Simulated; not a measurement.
# CsPbCl3: response to strain

Start from CsPbCl₃ in the cubic perovskite structure (space group Pm-3m, No. 221; a = 5.6188 Å). Axes: x, y, z lie along the cube axes.

Strains are applied to the cell and any free atomic positions relax; under biaxial strain the out-of-plane vector relaxes too.

Computed with Kohn–Sham DFT with the PBEsol functional, run with PAW and 420 eV plane waves, no spin-orbit coupling.

Notes on the quantities. pressure: mean of the normal stresses, compression positive; energy relative to the base: free energy F.

| case | pressure | energy relative to the base | ratio −ε⊥/ε∥ |
|---|---|---|---|
| base | 0.00 GPa | 0 meV/atom | – |
| biaxial strain +0.50 %, plane normal [111], relaxed out of plane | -0.08 GPa | +0.1 meV/atom | – |
| biaxial strain +1.00 %, plane normal [111], relaxed out of plane | -0.15 GPa | ? | 1.39 |
| biaxial strain +1.50 %, plane normal [111], relaxed out of plane | -0.23 GPa | +1.1 meV/atom | 1.38 |
| biaxial strain +2.00 %, plane normal [111], relaxed out of plane | -0.31 GPa | ? | 1.36 |
| biaxial strain +2.50 %, plane normal [111], relaxed out of plane | ? | +3.2 meV/atom | 1.35 |

Task: Complete the table.

Result: 
- biaxial strain +1.00 %, plane normal [111], relaxed out of plane, energy relative to the base: +0.5 meV/atom
- biaxial strain +2.00 %, plane normal [111], relaxed out of plane, energy relative to the base: +2.0 meV/atom
- biaxial strain +2.50 %, plane normal [111], relaxed out of plane, pressure: -0.39 GPa

Whether these cells are dynamically stable was not tested. Many cubic perovskites are stable only at high temperature; tilts and polar distortions were not tested. This is not the structure that CsPbCl3 has at room temperature and ambient pressure.
